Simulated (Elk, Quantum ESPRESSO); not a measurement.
## Equation of state of rock-salt MgS (space group 225): energy against volume (Elk, LDA)

```
CELL_PARAMETERS angstrom
      0.00000     2.49888     2.49888
      2.49888     0.00000     2.49888
      2.49888     2.49888     0.00000
ATOMIC_POSITIONS crystal
  Mg 0.00000 0.00000 0.00000
  S  0.50000 0.50000 0.50000
```

Level of theory: LDA (PW92), all-electron FP-LAPW, Elk's shipped species files, default APW+lo basis (Elk 10.2.4). Settings: xctype = 3; rgkmax = 7.98; stype = 3; swidth = 0.000367493 Ha; ngridk = 11 11 11; sphere radii = {Mg: 2.2, S: 2.2} bohr. The cell above is the first row's. The rows scale it uniformly. In all rows fractional positions and the k mesh are held. E is the free energy at the stated smearing, counted from the lowest row.

| V (Å^3/atom) | E (meV/atom) |
|---|---|
| 15.604 | 30.55 |
| 15.943 | 16.21 |
| 16.282 | 6.62 |
| 16.622 | 1.38 |
| 16.961 | 0.00 |
| 17.300 | 2.18 |
| 17.639 | 7.48 |
| 17.978 | 15.67 |
| 18.318 | ? |

Problem. Using the third-order Birch-Murnaghan form, a cubic in V^(-2/3), estimate the missing E at V = 18.318 from the other rows, showing the fit.

Solution. With u = V^(-2/3) - 0.153, the rows have u = 0.007144, 0.004865, 0.002666, 0.000536, -0.001516, -0.003502, -0.005423, -0.007285. Least squares gives E = 0.664 + 1084.30·u + 432744·u² + 157662·u³. Residuals (row less fit): -0.004, 0.010, -0.013, 0.010, -0.014, 0.013, -0.005, 0.000; standard error 0.014 (degrees of freedom: 4). Its minimum lies at u = -0.001254, so V0 = (0.151746)^(-3/2) = 16.92. There d²E/du² = 864300 and d³E/du³ = 946000, so B0 = (4/9) × 16.92^(-7/3) × 864300 × 0.160218 = 83.8 GPa (the last factor turns the table's units into GPa), and B0' = 4 + (2/3) × 0.151746 × (946000)/864300 = 4.1. At the withheld row, u = -0.009093, so E = 0.664 + 1084.30 × (-0.009093) + 432744 × (-0.009093)² + 157662 × (-0.009093)³ = 26.466 meV/atom. The calculation gives 26.41 meV/atom, 0.056 meV/atom below the prediction (0.2 % of the range of E in the table). The row lies outside the fitted rows, so this is an extrapolation. From the scatter of the fitted rows alone, a prediction at this place has a standard error of 0.034 meV/atom, so the miss is 1.6 times that.

Carrying the step between the two nearest rows on in a straight line would have given 23.88, off by 2.53; series whose last step already gives the withheld value aren't shown. The scan was laid around a cell of about the measured size, scaled by a guess for this functional. The runs keep the symmetry of the cell, so they don't test it for distortions. A plane-wave scan with LDA in the PZ parametrisation (Quantum ESPRESSO, GBRV) gives V0 = 16.87 Å^3/atom and B0 = 83.2 GPa; a Birch-Murnaghan fit to all rows here lies 0.3 % from it in V0 and 1 % in B0; the two differ in basis and in the parametrisation of LDA correlation (PW92 here), and may differ in potentials and mesh. Values depend on the basis (sphere radii, cutoffs, local orbitals), which need not be converged. Sphere radii are the same in all rows. Cutoffs and mesh are single choices, not tested for convergence of this quantity. Series with a scatter that would blur these digits, or in which a gap closes, are not shown. Nor are scans whose minimum lies at an end fitted in this form.
